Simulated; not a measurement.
Nb on the B site (Nb_B) in zinc-blende BN: one set of geometries, relaxed with PBE, evaluated (PAW, plane waves to 420 eV, 500 eV under r2SCAN) with PBE, r2SCAN.

Details: 64-site cell; 2×2×2 shifted k-points; start: the B site; not converged in cell size; flagged in the runs: a doubtful potential alignment, a strain field that reaches the edge of the cell.

| quantity | PBE | r2SCAN |
|---|---|---|
| host gap (eV) | 4.46 | ___ |
| ε(0/−1) above the VBM (eV) | not bound | not settled |
| neutral formation energy against alpha boron, bcc Nb (eV) | 11.05 | ___ |
| largest moment on one atom at charge 0 (μB) | 0.73 | ___ |

Given the lower rungs, what does r2SCAN give?


- host gap (eV), r2SCAN: 4.99
- neutral formation energy against alpha boron, bcc Nb (eV), r2SCAN: 10.68
- largest moment on one atom at charge 0 (μB), r2SCAN: 0.75

"Not bound" means that the carrier spreads over host band states in this cell; a shallow level, bound over tens of ångströms, can't be resolved here.

The program is an electronic-structure code.
